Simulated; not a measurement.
An input (Kohn–Sham DFT with the r2SCAN functional, run with PAW and 500 eV plane waves, spin-orbit coupling left out):

Input:
```yaml
crystal:
  lattice:
    - [4.5527570472, 0, 0]
    - [-2.2763785236, 3.9428032602, 0]
    - [0, 0, 5.2733533983]
  atoms:
    - { symbol: Cd, position: [0.6666666667, 0.3333333333, 0.25] }
    - { symbol: Cd, position: [0.3333333333, 0.6666666667, 0.75] }
    - { symbol: Os, position: [0.6666666667, 0.3333333333, 0.75] }
    - { symbol: Os, position: [0.3333333333, 0.6666666667, 0.25] }
basis: { ecutwfc: 500, ecutrho_ratio: 4, xc_grid: 4, fft_grid_basis: typed }
kpoints: { mp_grid: { grid: [12, 12, 9] } }
hamiltonian:
  xc: r2scan
  dispersion: none
  pseudopotentials: { kind: paw }
scf: { occupations: { method: fermi_dirac, width: 0.05 }, convergence: { dr2_threshold: 0.0000000004 } }
output: { forces: true, stress: true }
checkpoint: { write: state.ck, write_every: 1000 }
```

**Question.** Which symmetry and how many k-points will the program report, and about how many plane waves at Γ?

**Answer.** Space group P63/mmc (ITA 194) with 24 operations, k-points 95 of 1296, and 2401 plane waves at Γ.

No phonon test of stability was made. The final runs are not spin-polarised. The cell was made from CdS by this change: S → Os; the result is a hypothetical phase, not in the database extracts checked. CdOs (to P6_3/mmc) changed shape or symmetry markedly on relaxing and may have left the parent's structure type. CdOs has a high density of states at the Fermi level and may be magnetic at this level.
